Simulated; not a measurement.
A structure of Ir-slab on TaS2-1T (a run towards one local minimum of the spacing) (the planes next to the gap being S below and Ir above; layers strained to one cell) off equilibrium:

```yaml
crystal:
  lattice:
    - [10.03599, 0.00000, 0.00000]
    - [-5.01800, 8.69142, 0.00000]
    - [0.00000, 0.00000, 30.36800]
  atoms:
    - { symbol: S, position: [0.23383, 0.11876, 0.30854] }
    - { symbol: S, position: [0.22918, 0.44690, 0.30253] }
    - { symbol: S, position: [0.21772, 0.77082, 0.30253] }
    - { symbol: S, position: [0.55542, 0.11861, 0.30807] }
    - { symbol: S, position: [0.56319, 0.44458, 0.30807] }
    - { symbol: S, position: [0.55310, 0.78228, 0.30253] }
    - { symbol: S, position: [0.88124, 0.11506, 0.30854] }
    - { symbol: S, position: [0.88139, 0.43681, 0.30807] }
    - { symbol: S, position: [0.88494, 0.76617, 0.30854] }
    - { symbol: Ta, position: [0.00000, 0.00000, 0.34765] }
    - { symbol: Ta, position: [0.02414, 0.35455, 0.35484] }
    - { symbol: Ta, position: [0.00991, 0.65970, 0.35789] }
    - { symbol: Ta, position: [0.33040, 0.97586, 0.35484] }
    - { symbol: Ta, position: [0.34030, 0.35020, 0.35789] }
    - { symbol: Ta, position: [0.33333, 0.66667, 0.35687] }
    - { symbol: Ta, position: [0.64980, 0.99009, 0.35789] }
    - { symbol: Ta, position: [0.66667, 0.33333, 0.36270] }
    - { symbol: Ta, position: [0.64545, 0.66960, 0.35484] }
    - { symbol: S, position: [0.11059, 0.21206, 0.40333] }
    - { symbol: S, position: [0.11732, 0.54461, 0.41259] }
    - { symbol: S, position: [0.10147, 0.88941, 0.40333] }
    - { symbol: S, position: [0.42769, 0.20570, 0.40618] }
    - { symbol: S, position: [0.45539, 0.57271, 0.41259] }
    - { symbol: S, position: [0.42729, 0.88268, 0.41259] }
    - { symbol: S, position: [0.79430, 0.22199, 0.40618] }
    - { symbol: S, position: [0.77801, 0.57231, 0.40618] }
    - { symbol: S, position: [0.78794, 0.89853, 0.40333] }
    - { symbol: Ir, position: [0.12423, 0.18210, 0.47814] }
    - { symbol: Ir, position: [0.20135, 0.48954, 0.48141] }
    - { symbol: Ir, position: [0.28819, 0.79865, 0.48141] }
    - { symbol: Ir, position: [0.36359, 0.11287, 0.47910] }
    - { symbol: Ir, position: [0.43377, 0.41404, 0.48018] }
    - { symbol: Ir, position: [0.51046, 0.71181, 0.48141] }
    - { symbol: Ir, position: [0.58596, 0.01973, 0.48018] }
    - { symbol: Ir, position: [0.66667, 0.33333, 0.48101] }
    - { symbol: Ir, position: [0.74928, 0.63641, 0.47910] }
    - { symbol: Ir, position: [0.81790, 0.94214, 0.47814] }
    - { symbol: Ir, position: [0.88713, 0.25072, 0.47910] }
    - { symbol: Ir, position: [0.98027, 0.56623, 0.48018] }
    - { symbol: Ir, position: [0.05786, 0.87577, 0.47814] }
    - { symbol: Ir, position: [0.00000, 0.00000, 0.55047] }
    - { symbol: Ir, position: [0.07259, 0.30608, 0.55124] }
    - { symbol: Ir, position: [0.15461, 0.61823, 0.55208] }
    - { symbol: Ir, position: [0.23350, 0.92741, 0.55124] }
    - { symbol: Ir, position: [0.30607, 0.23209, 0.55103] }
    - { symbol: Ir, position: [0.38177, 0.53638, 0.55208] }
    - { symbol: Ir, position: [0.46362, 0.84539, 0.55208] }
    - { symbol: Ir, position: [0.53881, 0.15348, 0.55161] }
    - { symbol: Ir, position: [0.61467, 0.46119, 0.55161] }
    - { symbol: Ir, position: [0.69392, 0.76651, 0.55124] }
    - { symbol: Ir, position: [0.76791, 0.07398, 0.55103] }
    - { symbol: Ir, position: [0.84652, 0.38533, 0.55161] }
    - { symbol: Ir, position: [0.92602, 0.69393, 0.55103] }
    - { symbol: Ir, position: [0.94872, 0.12820, 0.62270] }
    - { symbol: Ir, position: [0.02564, 0.43590, 0.62291] }
    - { symbol: Ir, position: [0.10256, 0.74359, 0.62291] }
    - { symbol: Ir, position: [0.17949, 0.05128, 0.62270] }
    - { symbol: Ir, position: [0.25641, 0.35897, 0.62291] }
    - { symbol: Ir, position: [0.33333, 0.66667, 0.62256] }
    - { symbol: Ir, position: [0.41026, 0.97436, 0.62291] }
    - { symbol: Ir, position: [0.48718, 0.28205, 0.62277] }
    - { symbol: Ir, position: [0.56410, 0.58974, 0.62291] }
    - { symbol: Ir, position: [0.64103, 0.89744, 0.62291] }
    - { symbol: Ir, position: [0.71795, 0.20513, 0.62277] }
    - { symbol: Ir, position: [0.79487, 0.51282, 0.62277] }
    - { symbol: Ir, position: [0.87179, 0.82051, 0.62270] }
    - { symbol: Ir, position: [0.12821, 0.17949, 0.69365] }
    - { symbol: Ir, position: [0.20513, 0.48718, 0.69387] }
    - { symbol: Ir, position: [0.28205, 0.79487, 0.69387] }
    - { symbol: Ir, position: [0.35897, 0.10256, 0.69360] }
    - { symbol: Ir, position: [0.43590, 0.41026, 0.69372] }
    - { symbol: Ir, position: [0.51282, 0.71795, 0.69387] }
    - { symbol: Ir, position: [0.58974, 0.02564, 0.69372] }
    - { symbol: Ir, position: [0.66667, 0.33333, 0.69346] }
    - { symbol: Ir, position: [0.74359, 0.64103, 0.69360] }
    - { symbol: Ir, position: [0.82051, 0.94872, 0.69365] }
    - { symbol: Ir, position: [0.89744, 0.25641, 0.69360] }
    - { symbol: Ir, position: [0.97436, 0.56410, 0.69372] }
    - { symbol: Ir, position: [0.05128, 0.87179, 0.69365] }
```

Calculation: PBE+D3(BJ) (plane waves to 420 eV, PAW). Scalar-relativistic, without spin–orbit coupling; the runs are not spin-polarised. Its k-point mesh 4×4×1, Fermi–Dirac width 0.05 eV. A dipole correction is on.

### Question
What forces act on the atoms (eV/Å, in the order given)?

### Answer
```csv
atom,Fx,Fy,Fz
S1,0.291,0.251,-0.606
S2,0.153,0.140,-0.165
S3,0.045,-0.203,-0.165
S4,0.150,-0.054,-0.160
S5,-0.122,-0.103,-0.160
S6,-0.198,0.062,-0.165
S7,-0.363,0.126,-0.606
S8,-0.028,0.157,-0.160
S9,0.072,-0.377,-0.606
Ta10,0.000,0.000,0.878
Ta11,-0.027,-0.028,0.286
Ta12,0.458,-0.254,0.246
Ta13,-0.011,0.038,0.286
Ta14,-0.009,0.524,0.246
Ta15,0.000,0.000,-0.125
Ta16,-0.449,-0.269,0.246
Ta17,0.000,0.000,0.201
Ta18,0.038,-0.009,0.286
S19,0.115,0.146,0.108
S20,-0.045,0.081,-0.137
S21,0.069,-0.173,0.108
S22,0.052,0.068,0.021
S23,-0.048,-0.080,-0.137
S24,0.093,-0.002,-0.137
S25,-0.085,0.012,0.021
S26,0.032,-0.079,0.021
S27,-0.184,0.027,0.108
Ir28,0.015,0.066,0.117
Ir29,-0.041,-0.058,-0.001
Ir30,-0.030,0.064,-0.001
Ir31,0.003,0.027,0.094
Ir32,0.009,-0.069,-0.077
Ir33,0.070,-0.006,-0.001
Ir34,0.056,0.042,-0.077
Ir35,0.000,0.000,-0.130
Ir36,0.022,-0.016,0.094
Ir37,-0.064,-0.020,0.117
Ir38,-0.025,-0.011,0.094
Ir39,-0.064,0.027,-0.077
Ir40,0.049,-0.046,0.117
Ir41,0.000,0.000,-0.050
Ir42,-0.014,-0.017,-0.051
Ir43,-0.001,-0.004,0.023
Ir44,-0.008,0.021,-0.051
Ir45,-0.009,-0.027,-0.019
Ir46,0.004,0.001,0.023
Ir47,-0.003,0.003,0.023
Ir48,0.027,0.018,-0.016
Ir49,0.002,-0.033,-0.016
Ir50,0.022,-0.004,-0.051
Ir51,0.028,0.006,-0.019
Ir52,-0.030,0.015,-0.016
Ir53,-0.019,0.021,-0.019
Ir54,-0.027,-0.139,0.039
Ir55,-0.070,-0.058,0.049
Ir56,-0.007,0.107,0.021
Ir57,-0.107,0.093,0.039
Ir58,-0.089,-0.060,0.021
Ir59,0.000,0.000,0.002
Ir60,-0.016,0.090,0.049
Ir61,-0.039,-0.013,-0.021
Ir62,0.086,-0.031,0.049
Ir63,0.096,-0.048,0.021
Ir64,0.030,-0.027,-0.021
Ir65,0.008,0.040,-0.021
Ir66,0.134,0.046,0.039
Ir67,0.010,-0.018,-0.008
Ir68,0.023,0.007,0.012
Ir69,-0.005,-0.024,0.012
Ir70,-0.011,-0.014,-0.013
Ir71,-0.034,0.004,-0.007
Ir72,-0.018,0.017,0.012
Ir73,0.014,-0.031,-0.007
Ir74,0.000,0.000,0.019
Ir75,-0.006,0.016,-0.013
Ir76,0.011,0.018,-0.008
Ir77,0.017,-0.003,-0.013
Ir78,0.020,0.027,-0.007
Ir79,-0.021,0.001,-0.008
```
